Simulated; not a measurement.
Base system: a 28-atom supercell of C in the graphite type structure (space group P6_3/mmc, No. 194; a = 2.458 Å, c = 6.565 Å; layered, stacked along the Cartesian z axis) at its relaxed geometry.

Level of theory: PBEsol-D3(BJ), no spin-orbit coupling, earlier PAW set.

Before the change:

| Quantity | Result |
|---|---|
| Pressure | 0.0 GPa |

Perturbation: one C atom is replaced by S, atoms relaxed at fixed cell, starting from a slightly rattled geometry.

Tabulated Pauling electronegativity and covalent radius: C 2.55, 0.76 Å; S 2.58, 1.05 Å.

Task: Estimate the effect on the pressure, largest displacement of a host atom from its site in the perfect cell and shift of the substituted atom off its lattice site.

Result: The pressure goes from zero to 7.1 GPa; the largest displacement of a host atom from its site in the perfect cell comes out as 1.53 Å; the shift of the substituted atom off its lattice site is 1.58 Å. Both displacements are mostly a slide of the whole S-bearing layer over its neighbour, and not a local distortion around S; they are measured with the neighbouring layer held in place. The slide takes S from above a C atom to above the centre of a hexagon, and the stacking stays of the AB type. S also moves out of the plane of its layer.

In so small a cell the defect repeats every few ångströms: this is an ordered compound, not a dilute defect. The defect cell is not spin-polarised.
